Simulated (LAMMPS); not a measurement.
Impacts with the tilt varied (azimuth 22°, or 0° at normal incidence); first case: 40 independent impacts of a 50 eV C atom on a fresh (001) slab of C (diamond structure) at 300 K, 0° from the normal (azimuth 0°), each followed for 4.6 ps in a slab 29 Å deep.

All values are model results, not measurements: classical MD, pair style tersoff/zbl, file SiC.tersoff.zbl (LAMMPS).

```
tilt (°)          sputter yield  vacant sites below 4 Å  mean depth of stopped ions  reflected
--------  ---------------------  ----------------------  --------------------------  ---------
0         0.03 ± 0.02 atoms/ion                       0                 0.3 ± 0.1 Å    1 of 40
7         0.03 ± 0.02 atoms/ion                       0                 0.3 ± 0.2 Å    0 of 40
45        0.17 ± 0.06 atoms/ion                       0                -0.1 ± 0.1 Å   10 of 40
65        0.17 ± 0.06 atoms/ion                       0                -0.6 ± 0.2 Å   25 of 40
```

Caution: no electronic stopping, which lengthens ranges.

Caution: depths under zero lie above the old surface, the extra atoms can include the ion, and sites are counted after a short relaxation.

Caution: the (001) face starts bulk-cut, without dimer rows.

The ± values are statistical; the model's systematic error is not in them.
